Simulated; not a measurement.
**How the elastic constant C12 of corundum Ga2O3 (metastable phase) moves with the method**

No measured C12 is used here. The PBEsol row is at the measured cell, the others at each level's own equilibrium cell.

```tsv
level (code)	value (GPa)	cell (Å³/atom)
LDA	191	9.41
PBE	161	10.06
PBEsol	?	9.61
r²SCAN	187	9.64
```

Task: What belongs in the gaps?

Result: 
- PBEsol, value (GPa): 185

At the measured cell PBEsol is under a compression of roughly 2 GPa, so its C12 isn't that of its own equilibrium cell. Cutoffs differ between the levels. The program's density-functional and Hartree–Fock values are scalar-relativistic unless marked +SOC, with PAW data made under PBE.
